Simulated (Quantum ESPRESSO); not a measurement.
**Several settings converged on HfC (Fm-3m, 2 atoms in the cell)**

```yaml
crystal:
  lattice:
    - [0.00000, 2.33160, 2.33160]
    - [2.33160, 0.00000, 2.33160]
    - [2.33160, 2.33160, 0.00000]
  atoms:
    - { symbol: Hf, position: [0.00000, 0.00000, 0.00000] }
    - { symbol: C, position: [0.50000, 0.50000, 0.50000] }
```

Base method: LDA (PZ), GBRV 1.5 ultrasoft (LDA) pseudopotentials (plane waves; Quantum ESPRESSO).

Base settings: ecutwfc = 40 Ry; ecutrho = 320 Ry; occupations = smearing; smearing = fd; degauss = 0.0073499 Ry; potentials = {Hf: hf_lda_v1.uspp.F.UPF, C: c_lda_v1.2.uspp.F.UPF}; K_POINTS = automatic 12 12 12 0 0 0; conv_thr = 1e-11 Ry.

Core times come from one kind of shared machine, to one figure; runs under 30 s give none, nor does the 3 3 3 mesh, whose time was out of line with the finer meshes.

**Zone-centre phonons against the cutoff**

In this ladder: ph.x.tr2_ph = 1e-14; ph.x.fildyn = dyn.G; dynmat.x.fildyn = dyn.G; dynmat.x.asr = simple. Moved along: ecutrho.

The mesh stays at the base's, so the ladder's end is converged at best in this setting alone.

Frequencies are those of the unrelaxed cell. HfC is metallic, so no LO-TO term is due.

Only quantities that move along the ladder and can be compared are tabulated.

| ecutwfc | highest zone-centre frequency (cm⁻¹) |
|---|---|
| 20 Ry | 404.8 |
| 24 Ry | 408.7 |
| 28 Ry | 405.7 |
| 34 Ry | 405.9 |
| 40 Ry | 405.9 |
| 48 Ry | 405.0 |
| 60 Ry | 405.1 |

Coarsest ecutwfc that holds the highest zone-centre frequency within 2 cm⁻¹ of the last step, with all finer ones: 28 Ry; the step before is off by 3.6 cm⁻¹.

**Zone-centre phonons against the mesh**

In this ladder: ph.x.tr2_ph = 1e-14; ph.x.fildyn = dyn.G; dynmat.x.fildyn = dyn.G; dynmat.x.asr = simple.

Frequencies are those of the unrelaxed cell, again with no LO-TO term due.

Only quantities that move along the ladder and can be compared are tabulated.

```csv
K_POINTS,highest zone-centre frequency (cm⁻¹),core time / last (rough)
automatic 3 3 3 0 0 0,462.0,–
automatic 5 5 5 0 0 0,278.3,–
automatic 8 8 8 0 0 0,422.4,0.09
automatic 18 18 18 0 0 0,409.4,0.6
automatic 22 22 22 0 0 0,408.3,1
```

Coarsest K_POINTS that holds the highest zone-centre frequency within 5 cm⁻¹ of the last step, with all finer ones: automatic 12 12 12 0 0 0, the base mesh (405.9 cm⁻¹, the 40 Ry row of the cutoff ladder); the step before, automatic 8 8 8 0 0 0, is off by 14 cm⁻¹.

On the base run: the starting cell has typed, rounded lattice constants, without a prior relaxation at this level. Its lattice was rescaled by up to half a per cent. In the base run, with a pressure of about -14 GPa the cell is away from its equilibrium volume at this level.
